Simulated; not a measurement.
**A computed series for CdSe: point defects**

The reference is an 8-atom supercell of CdSe in the zinc blende structure (space group F-43m, No. 216; a = 6.1963 Å) at its relaxed geometry.

One neutral defect a cell, atoms relaxed at fixed cell.

All numbers come from PBE, spin-orbit coupling left out.

```json
[
 {"case": "perfect supercell", "pressure": "0.0 GPa", "largest displacement of a host atom from its site in the perfect cell": "–"},
 {"case": "Cd interstitial (started 2.68 Å from the nearest host atom)", "pressure": "[?]", "largest displacement of a host atom from its site in the perfect cell": "[?]"},
 {"case": "Sn on a Cd site, symmetric start", "pressure": "3.5 GPa", "largest displacement of a host atom from its site in the perfect cell": "0.14 Å"},
 {"case": "Se interstitial (started 2.68 Å from the nearest host atom)", "pressure": "5.1 GPa", "largest displacement of a host atom from its site in the perfect cell": "1.39 Å"},
 {"case": "Se vacancy", "pressure": "-1.2 GPa", "largest displacement of a host atom from its site in the perfect cell": "1.20 Å"}
]
```

Question: Some entries are withheld; estimate them.

Answer: 
- Cd interstitial (started 2.68 Å from the nearest host atom), pressure: 6.5 GPa
- Cd interstitial (started 2.68 Å from the nearest host atom), largest displacement of a host atom from its site in the perfect cell: 0.13 Å

In so small a cell the defect repeats every few ångströms: this is an ordered compound, not a dilute defect. A case with no gap was solved on a k-mesh chosen for an insulator, which is coarse for it. Defects with a symmetric start kept the site's symmetry and may sit on a saddle; the others started slightly shaken. Seeded moments were not kept for Cd interstitial (started 2.68 Å from the nearest host atom), Sn on a Cd site, Se interstitial (started 2.68 Å from the nearest host atom) and Se vacancy.
